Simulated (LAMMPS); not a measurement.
Dislocation glide with the stress varied; first case: a periodic row of edge dislocations in Al (fcc), 141 Å apart on the (111) plane, under a shear stress of 50 MPa at 300 K (17460 atoms).

Method: classical MD, pair style eam/alloy, file Al_zhou.eam.alloy (LAMMPS).

```json
[
 {"stress (MPa)": "50", "speed": "1120 ± 16 m/s", "drag": "1.3e-5 Pa s"},
 {"stress (MPa)": "100", "speed": "1786 ± 5 m/s", "drag": "1.6e-5 Pa s"},
 {"stress (MPa)": "200", "speed": "1963 ± 4 m/s", "drag": "3.0e-5 Pa s"}
]
```

Caution: at such speeds drag grows with speed, so τ b / v is not the low-speed coefficient.

Errors shown are statistical alone. At 50 MPa the dislocation glided faster after about 50 ps than before, so that speed is less certain than its error bar suggests.
